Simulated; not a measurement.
Start from WS2 in the 2H-MoS2 type structure (space group P6_3/mmc, No. 194; a = 3.1541 Å, c = 12.1373 Å; layered, stacked along the Cartesian z axis). Axes: x lies along a and z along c of the hexagonal cell.

Method: PBE-D3(BJ)/PAW, scalar-relativistic without spin-orbit coupling.

Before the change:

| Property | Value |
|---|---|
| Hole mass | 0.89 mₑ along c, 0.55 mₑ across (at Γ) |
| Valence-band top at Γ | 0.00, -1.30, -1.42 eV |
| Pressure | 0.00 GPa |

It is then changed as follows: uniaxial strain ε_xx = −1.39 %, all other strain components held at zero; the atoms relax in the strained cell.

**Question.** What does the calculation give for the hole mass, valence-band top at Γ and pressure after the change?

**Answer.** The hole mass becomes 0.64 mₑ along x, 0.54 mₑ along y, 0.84 mₑ along z (at Γ) (base: 0.89 mₑ along c, 0.55 mₑ across (at Γ)); the valence-band top at Γ (three highest levels, from the VBM) becomes 0.00, -1.36, -1.42 eV (base: 0.00, -1.30, -1.42 eV); the pressure (mean of the normal stresses, compression positive) goes from zero to 1.54 GPa.

With W present, leaving out spin-orbit coupling can change the band edges. The levels and masses belong to the bands next to the band gap. Masses are band curvatures over ±0.01 Å⁻¹ around the edge. Stability against distortions was not tested.
